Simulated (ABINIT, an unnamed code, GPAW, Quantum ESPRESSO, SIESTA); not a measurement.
**Code comparison for CaWO3 (Cm, 5 atoms in the cell)**

Self-consistent single point.

```xyz
5
Lattice="2.9565 -2.7935 0.0000 2.9565 2.7935 0.0000 -0.1082 0.0000 4.0950" Properties=species:S:1:pos:R:3 pbc="T T T"
Ca     3.2027     0.0000     2.0486
W      5.6465     0.0000     4.0638
O      5.5559     0.0000     2.0042
O      4.0567    -1.3112     4.0200
O      4.0567     1.3112     4.0200
```
Moments meant for the start (each program seeds them in its own way; μB, in the order of the atoms Ca W O O O): 0.0 1.0 0.0 0.0 0.0.

All programs got the same cell, k-point mesh and kind of occupations, and the same starting moments (in the unnamed code's words: kpoints.mp_grid.grid = 4 4 4; magnetization.spin_polarized = true; scf.occupations.method = gaussian; scf.occupations.width = 0.05 eV); potentials, basis and cutoffs are each program's usual ones.

| code | model | largest force (eV/Å) | k-points | cutoff |
|---|---|---|---|---|
| unnamed code | LDA (PW92), PAW files made with PBE | 1.434 | 24 | 420 eV |
| GPAW | LDA (Perdew-Wang 92), GPAW PAW datasets LDA (gpaw-data 1.0.1) | 1.418 | 24 | 900 eV |
| SIESTA | LDA PW92, numerical atomic orbitals DZP, PseudoDojo LDA standard norm-conserving potentials (rewritten from UPF to PSML) | 1.100 | 44 | grid 350 Ry |
| ABINIT | LDA (PW92), norm-conserving pseudopotentials (PseudoDojo nc-sr-04 LDA standard) | 1.442 | 24 | 42 Ha |
| Quantum ESPRESSO | LDA (PZ), GBRV 1.5 ultrasoft (LDA) pseudopotentials | 1.436 | 24 | 40 Ry |

Size of the force on each atom (eV/Å):

| code | Ca1 | W2 | O3 | O4 | O5 |
|---|---|---|---|---|---|
| unnamed code | 0.430 | 1.434 | 0.650 | 0.740 | 0.740 |
| GPAW | 0.377 | 1.418 | 0.695 | 0.781 | 0.781 |
| SIESTA | 0.550 | 1.100 | 0.958 | 0.712 | 0.712 |
| ABINIT | 0.442 | 1.442 | 0.652 | 0.747 | 0.747 |
| Quantum ESPRESSO | 0.419 | 1.436 | 0.646 | 0.722 | 0.722 |

The spread over the programs that give each value: largest force within 0.342 eV/Å.

The starting cell comes from a database of computed structures (which also holds hypothetical and non-ambient phases and stackings), without a prior relaxation at this level. Its lattice was rescaled by a random factor within 2.5 % of one. On the unnamed code's run: Spin-orbit coupling is off. The starting moments vanished: the run ended non-magnetic. The program warned that a starting moment was not kept. In the base run, with a pressure of about -20 GPa the cell is away from its equilibrium volume at this level. In the base run, forces exceed 1 eV/Å. Without a gap this mesh is coarse (it stands for a supercell whose shortest vector is 16 Å).

Question: Why do the programs differ, and what cannot be compared?

Answer: Differences of this kind can come from the potentials, where these differ, and from what each basis and cutoff leave unconverged. The zero of total energies and Fermi levels follows the potentials and each program's conventions, so they are not compared here. SIESTA uses small atom-centred bases, whose incompleteness enters pressures, forces and empty levels differently from a plane-wave cutoff. SIESTA's largest force (1.100 eV/Å) stands apart from those of the plane-wave codes (1.418 to 1.442 eV/Å); its basis may be behind it, but these runs do not isolate the cause. The same LDA comes in different parametrisations, which differ slightly. The programs reduce the same mesh by symmetry to different extents, which changes the work and not the result.

Left out of this page: Elk and FLEUR (not drawn, or without a comparable value).

The unnamed code is a first-principles code.

Keys are those of the unnamed code.
